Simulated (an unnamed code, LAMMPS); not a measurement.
Σ57 (445) [1-10] symmetric tilt, annealed from start 1, in Al (fcc). Cell 21.58 × 17.15 × 26.20 Å, Al576, 576 atoms. Prepared with Mendelev's EAM (Al_mm.eam.fs) in LAMMPS: 40 ps at 600 K, cooling over 40 ps and minimisation with the cell free along the normal, at the potential's lattice parameter; then scaled to the PBE one. 

Basis: localised support functions (accuracy medium) on a full density matrix. k-points: zone centre alone; occupations: Fermi-Dirac, 0.10 eV; spin polarisation not allowed. No spin-orbit coupling.

Q: Give the bonding at the level PBE, support functions at accuracy medium on the grid of 420 eV (unnamed code).

A: 
- coordination (neighbours within 3.346 Å): 8.3 % 10-fold, 8.3 % 11-fold, 83.3 % 12-fold
- Al-Al bonds, mean ± spread: 2.868 ± 0.079 Å
- pressure: 0.02 GPa
